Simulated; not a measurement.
# Sr, response to strain

The reference is Sr in the fcc (Cu type) structure (space group Fm-3m, No. 225; a = 5.923 Å). Axes: x, y, z lie along the cube axes.

Strains are applied to the cell and any free atomic positions relax; under biaxial strain the out-of-plane vector relaxes too.

Calculations: DFT with PBEsol, PAW potentials and a 420 eV plane-wave cutoff, scalar-relativistic without spin-orbit coupling.

Notes on the quantities. energy relative to the base: free energy F; pressure: mean of the normal stresses, compression positive.

```json
[
 {"case": "base", "energy relative to the base": "0 meV/atom", "shortest interatomic distance": "7.914 bohr", "pressure": "0.0 GPa"},
 {"case": "biaxial strain −3.00 %, plane normal [001], relaxed out of plane", "energy relative to the base": "+4.3 meV/atom", "shortest interatomic distance": "7.676 bohr", "pressure": "0.3 GPa"},
 {"case": "biaxial strain −2.50 %, plane normal [001], relaxed out of plane", "energy relative to the base": "+2.9 meV/atom", "shortest interatomic distance": "7.716 bohr", "pressure": "0.3 GPa"},
 {"case": "biaxial strain −1.50 %, plane normal [001], relaxed out of plane", "energy relative to the base": "___", "shortest interatomic distance": "7.795 bohr", "pressure": "0.1 GPa"},
 {"case": "biaxial strain −1.00 %, plane normal [001], relaxed out of plane", "energy relative to the base": "+0.4 meV/atom", "shortest interatomic distance": "___", "pressure": "0.1 GPa"},
 {"case": "biaxial strain +0.50 %, plane normal [001], relaxed out of plane", "energy relative to the base": "+0.1 meV/atom", "shortest interatomic distance": "7.906 bohr", "pressure": "0.0 GPa"},
 {"case": "biaxial strain +1.00 %, plane normal [001], relaxed out of plane", "energy relative to the base": "+0.4 meV/atom", "shortest interatomic distance": "___", "pressure": "-0.1 GPa"},
 {"case": "biaxial strain +2.00 %, plane normal [001], relaxed out of plane", "energy relative to the base": "___", "shortest interatomic distance": "7.876 bohr", "pressure": "-0.1 GPa"},
 {"case": "biaxial strain +2.50 %, plane normal [001], relaxed out of plane", "energy relative to the base": "+1.9 meV/atom", "shortest interatomic distance": "7.863 bohr", "pressure": "-0.1 GPa"},
 {"case": "biaxial strain +3.00 %, plane normal [001], relaxed out of plane", "energy relative to the base": "+2.5 meV/atom", "shortest interatomic distance": "7.849 bohr", "pressure": "-0.1 GPa"}
]
```

Problem. Some entries are withheld; estimate them.

Solution. 
- biaxial strain −1.50 %, plane normal [001], relaxed out of plane, energy relative to the base: +1.0 meV/atom
- biaxial strain −1.00 %, plane normal [001], relaxed out of plane, shortest interatomic distance: 7.835 bohr
- biaxial strain +1.00 %, plane normal [001], relaxed out of plane, shortest interatomic distance: 7.898 bohr
- biaxial strain +2.00 %, plane normal [001], relaxed out of plane, energy relative to the base: +1.3 meV/atom

Whether these cells are dynamically stable was not tested.
